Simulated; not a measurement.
Take Al2Au (space group Fm-3m, No. 225; a = 6.061 Å; relaxed with 0.1 eV smearing) as the base. Axes: x, y, z lie along the cube axes.

All numbers come from Kohn–Sham DFT with the PBE functional, run with PAW and 420 eV plane waves, no SOC.

Base values:

Pressure: 0.0 GPa

The change: uniaxial strain ε_zz = −2.50 %, all other strain components held at zero; the atoms relax in the strained cell.

Q: How does this affect the pressure and energy relative to the base?

A: The pressure (mean of the normal stresses, compression positive) goes from zero to 2.8 GPa; the energy rises by 5.3 meV/atom.

Stability against distortions was not tested.
